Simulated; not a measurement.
AlN-ML on MoS2 (MoS2 trigonal-prismatic (1H); facing Al atop S, held by symmetry; AlN-ML a predicted or substrate-bound sheet, here free; layers strained to one cell), space group P3m1.

The geometry comes from a PBE+D3(BJ) relaxation.

```
CELL_PARAMETERS angstrom
      3.15398     0.00000     0.00000
     -1.57699     2.73143     0.00000
      0.00000     0.00000    24.47000
ATOMIC_POSITIONS crystal
  S  0.66667 0.33333 0.37609
  Mo 0.33333 0.66667 0.44009
  S  0.66667 0.33333 0.50414
  Al 0.66667 0.33333 0.61818
  N  0.33333 0.66667 0.62055
```

Level of theory: PBE+D3(BJ) with spin-orbit coupling (plane waves to 420 eV, PAW). The runs are not spin-polarised; PBE gaps are too small against experiment. Its k-point mesh 12×12×1, Fermi–Dirac width 0.01 eV. A dipole correction is on.

**Question.** List the levels next to the gap at Γ of this 1×1 cell's zone (nothing is folded), from the top of the valence band (the table ends after a fixed count of bands, which can cut a degenerate set).

**Answer.** 
| band | E − E_v (eV) |
|---|---|
| v8 | -1.528 |
| v7 | -1.528 |
| v6 | -0.716 |
| v5 | -0.716 |
| v4 | -0.701 |
| v3 | -0.701 |
| v2 | -0.497 |
| v1 | -0.497 |
| c1 | 2.054 |
| c2 | 2.054 |
| c3 | 2.130 |
| c4 | 2.130 |
| c5 | 2.347 |
| c6 | 2.347 |
| c7 | 2.352 |
| c8 | 2.352 |
